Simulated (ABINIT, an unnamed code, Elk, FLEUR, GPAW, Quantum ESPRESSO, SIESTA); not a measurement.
## Code comparison for BaF2 (Fm-3m, 3 atoms in the cell)

Self-consistent single point.

```
BaF2
1.0
    0.00000     3.03660     3.03660
    3.03660     0.00000     3.03660
    3.03660     3.03660     0.00000
Ba F
1 2
Direct
  0.00000   0.00000   0.00000
  0.25000   0.25000   0.25000
  0.75000   0.75000   0.75000
```

Shared settings, as the unnamed code writes them: kpoints.mp_grid.grid = 8 8 8; scf.occupations.method = fermi_dirac; scf.occupations.width = 0.0037 Ry. Potentials and cutoffs stand in the table.

| code | model | gap on the mesh (eV) | cutoff |
|---|---|---|---|
| Quantum ESPRESSO | PBEsol, PSlibrary PAW (PBE) pseudopotentials | 6.911 | 55 Ry |
| Elk | PBEsol, all-electron FP-LAPW, Elk's shipped species files, APW+lo basis with extra local orbitals | 6.968 | rgkmax 8 |
| SIESTA | GGA PBEsol, numerical atomic orbitals TZP, PseudoDojo PBEsol standard norm-conserving potentials (rewritten from UPF to PSML) | 6.422 | grid 350 Ry |
| FLEUR | PBEsol, all-electron FLAPW (FLEUR), scalar-relativistic valence | 7.123 | Kmax 3.8 1/bohr |
| unnamed code | PBEsol, PAW files made with PBE | 6.956 | 30.9 Ry |
| ABINIT | PBEsol, norm-conserving pseudopotentials (PseudoDojo nc-sr-04 PBEsol standard) | 6.977 | 42 Ha |
| GPAW | PBEsol, GPAW PAW datasets PBEsol (made by gpaw-setup) | 6.902 | 900 eV |

Gaps are read on the mesh.

The spread over the programs that give each value: gap on the mesh within 0.701 eV.

SIESTA uses small atom-centred bases, whose incompleteness enters pressures, forces and empty levels differently from a plane-wave cutoff. Elk and FLEUR treat all electrons, but the usual bases taken here (sphere radii, linearisation, local orbitals, empty states) were not tested for convergence, so the values are no reference for the others. In the gap, SIESTA (by 0.512) and FLEUR (by 0.190) lie more than 0.12 eV from the median of the plane-wave programs.

The starting cell comes from a database of computed structures (which also holds hypothetical and non-ambient phases and stackings), without a prior relaxation at this level. Its lattice was rescaled by a random factor within 2.5 % of one.

Keys are those of the unnamed code.
